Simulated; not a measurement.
**KF: energy against volume**

KF (rock salt, Fm-3m, 19.911 Å³/atom at rest, cube axes along x, y and z) under an equal strain ε along all three axes. PBE in a plane-wave DFT program (PAW, default set), 420 eV, 11×11×11 Γ-centred mesh, Fermi-Dirac smearing 0.05 eV; ions are relaxed within the symmetry of each cell.

Here V stands for volume and E for E less E0.

| volume (Å³/atom) | E less E0 (meV/atom) | pressure (GPa) |
|---|---|---|
| 18.172 | ? | ? |
| 18.740 | 7.04 | 2.03 |
| 19.028 | 3.88 | 1.47 |
| 19.319 | 1.71 | 0.94 |
| 19.614 | 0.40 | 0.45 |
| 19.911 | 0.00 | 0.00 |
| 20.211 | 0.38 | -0.42 |
| 20.514 | 1.56 | -0.80 |
| 20.820 | 3.43 | -1.16 |
| 21.129 | 6.00 | -1.49 |

### Question
Using the third-order Birch-Murnaghan form, a cubic in V^(-2/3), estimate the missing E at V = 18.172 from the other rows, showing the fit.

### Answer
With u = V^(-2/3) - 0.136, the rows have u = 0.005738, 0.004304, 0.002892, 0.001496, 0.000125, -0.001225, -0.002556, -0.003867, -0.005158. Least squares gives E = -0.003 - 51.8·u + 219041·u² + 673971·u³. Residuals (row less fit): 0.001, -0.005, 0.015, -0.012, 0.006, -0.008, 0.011, -0.004, 0.001; standard error 0.011 (degrees of freedom: 5). Its minimum lies at u = 0.000118, so V0 = (0.136118)^(-3/2) = 19.91. There d²E/du² = 438600, so B0 = (4/9) × 19.91^(-7/3) × 438600 × 0.160218 = 29.1 GPa (the last factor turns the table's units into GPa). At the withheld row, u = 0.008677, so E = -0.003 - 51.8 × 0.008677 + 219041 × 0.008677² + 673971 × 0.008677³ = 16.480 meV/atom. The calculation gives 16.41 meV/atom, 0.070 meV/atom below the prediction (0.4 % of the range of E in the table). The row lies outside the fitted rows, so this is an extrapolation. From the scatter of the fitted rows alone, a prediction at this place has a standard error of 0.053 meV/atom, so the miss is 1.3 times that.

Other structures, which can take over under pressure, weren't tried. Rows are the converged runs of the series near zero and its far end; series whose fitted rows scatter by over a few per cent of the range, as at a crossing or softening among them, aren't shown in this form.
